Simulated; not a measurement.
Consider the surface energy of the 28-atom C slab, the mean of its two faces. Reaction: 28 C (graphite) → cell A.

Cell A: a slab of composition C28 built on C (graphite, P6₃/mmc) (0001), two graphene layers twisted against each other out of graphite's stacking (so the surface energy includes the cost of the twist), with 15 atoms on that crystal's sites, 28 atoms, hexagonal cell of 6.52 Å (36.8 Å²), symmetry P622 within 0.02 Å, 3.5 Å thick under 15 Å of vacuum, in-plane vectors held at the crystal's; planes from bottom to top: C14 × 2, in two parts with no bond between them, 3.5 Å apart at the widest; spin state with PBE: run without spin, k-point mesh 5×5×1.
```xyz
28
Lattice="6.5218 0.0000 0.0000 -3.2609 5.6480 0.0000 0.0000 0.0000 18.9031" Properties=species:S:1:pos:R:3 pbc="T T T"
C      0.4659     1.3449     7.7190
C      1.3977     0.2690     7.7190
C      0.0000     3.7653     7.7207
C      0.9316     2.6894     7.7207
C      2.7949     0.5379     7.7207
C      0.4660     5.1101     7.7207
C      2.3293     2.9586     7.7207
C      3.2609     1.8827     7.7207
C      1.8632     5.3790     7.7190
C      2.7950     4.3031     7.7190
C      4.6585     2.1515     7.7207
C      5.5900     1.0759     7.7190
C     -2.3291     4.5721     7.7190
C     -1.3976     3.4965     7.7207
C     -0.4660     5.1101    11.1824
C      0.0000     3.7653    11.1824
C      0.9318     1.0759    11.1840
C     -1.8632     5.3790    11.1840
C      1.3976     3.4965    11.1824
C      1.8633     2.1515    11.1824
C      5.1241     0.2690    11.1840
C      2.3291     4.5721    11.1840
C      3.2609     1.8827    11.1824
C      3.7269     0.5379    11.1824
C      3.7268     4.3031    11.1840
C      4.1925     2.9586    11.1824
C     -0.9316     2.6894    11.1824
C     -0.4659     1.3449    11.1840
```

Reference: C (graphite, P6₃/mmc), 28 atoms in the cell, the relaxed perfect crystal repeated, atoms not moved again, k-point mesh 5×5×4 on the run's own vectors.

Plane-wave PAW calculations with the program, its default PAW set, cutoff 420 eV, 500 eV for r2SCAN. The structures are at rest with PBE+D3(BJ), within the held lattices; other levels are single points on them. HSE06 runs on coarser k-point meshes, mended by the PBE difference between the two meshes. Some cells are metallic or hold partly filled levels, where a hybrid on a coarse mesh is less sure. Neutral cells; Fermi-Dirac smearing of at most 0.05 eV in the solids, energies taken to zero width. The lattices are those relaxed with PBE+D3(BJ) or held as stated, so at other levels the solids can be strained, which adds to the spread. Larger cells are relaxed from a start prepared with the learned potential CHGNet till forces fall under 0.03 eV/Å, which some starts already meet. A dispersion term (D3(BJ), or D4 for r2SCAN) was computed beside these levels and is taken off wherever the name lacks it. Static lattices, no vibrational contributions. Cells are local rest points, mostly with their start's symmetry. No correction for cell size. Both cells look metallic or partly filled with HSE06 but not with PBE, which comes from the meshes and not from the functionals: the 3×3 in-plane mesh of the HSE06 runs holds the K point, where graphene's bands meet, and the 5×5 mesh misses it. Cell A has symmetry P622 within 0.02 Å and got no random move, so less symmetric positions, which may lie lower, weren't tried.

**Question.** What value does r2SCAN give?

**Answer.** 0.05 J/m², for 28 C (graphite) → cell A.

**Question.** What do the other levels give, and how wide is the spread?

**Answer.** 
```json
[
 {"Level": "PBE", "value (J/m²)": "-0.05", "less r2SCAN": "-0.10"},
 {"Level": "PBE+D3(BJ)", "value (J/m²)": "0.19", "less r2SCAN": "0.14"},
 {"Level": "r2SCAN+D4", "value (J/m²)": "0.18", "less r2SCAN": "0.13"},
 {"Level": "HSE06", "value (J/m²)": "-0.03", "less r2SCAN": "-0.08"}
]
```

The levels shown span 0.24 J/m², from PBE (-0.05) to PBE+D3(BJ) (0.19).
